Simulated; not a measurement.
Si: response to strain

Take Si in the diamond structure (space group Fd-3m, No. 227; a = 5.470 Å) as the base. Axes: x, y, z lie along the cube axes.

Strains are applied to the cell and any free atomic positions relax; under biaxial strain the out-of-plane vector relaxes too.

Level of theory: Kohn–Sham DFT with the PBE functional, run with PAW and 420 eV plane waves, without spin-orbit coupling.

Notes on the quantities. pressure: mean of the normal stresses, compression positive.

```csv
variant,out-of-plane strain,pressure,band gap
base,–,0.0 kbar,0.61 eV
"biaxial strain −3.00 %, plane normal [001], relaxed out of plane",+2.22 %,36.7 kbar,?
"biaxial strain −2.50 %, plane normal [001], relaxed out of plane",?,30.1 kbar,0.32 eV
"biaxial strain −2.00 %, plane normal [001], relaxed out of plane",+1.48 %,23.7 kbar,0.38 eV
"biaxial strain −1.50 %, plane normal [001], relaxed out of plane",+1.11 %,17.5 kbar,0.44 eV
"biaxial strain −0.50 %, plane normal [001], relaxed out of plane",+0.37 %,5.7 kbar,0.56 eV
"biaxial strain +0.50 %, plane normal [001], relaxed out of plane",-0.37 %,?,0.53 eV
"biaxial strain +1.50 %, plane normal [001], relaxed out of plane",-1.12 %,-16.0 kbar,0.38 eV
"biaxial strain +2.00 %, plane normal [001], relaxed out of plane",-1.50 %,-21.0 kbar,0.30 eV
"biaxial strain +2.50 %, plane normal [001], relaxed out of plane",-1.87 %,-25.8 kbar,0.22 eV
```

**Question.** What belongs in the blanks?

**Answer.** 
- biaxial strain −3.00 %, plane normal [001], relaxed out of plane, band gap: 0.26 eV
- biaxial strain −2.50 %, plane normal [001], relaxed out of plane, out-of-plane strain: +1.85 %
- biaxial strain +0.50 %, plane normal [001], relaxed out of plane, pressure: -5.5 kbar

No phonon test of stability was made. The zero or small gap of Si under biaxial strain −3.00 %, plane normal [001], relaxed out of plane, Si under biaxial strain +2.00 %, plane normal [001], relaxed out of plane and Si under biaxial strain +2.50 %, plane normal [001], relaxed out of plane can change with the level of theory.
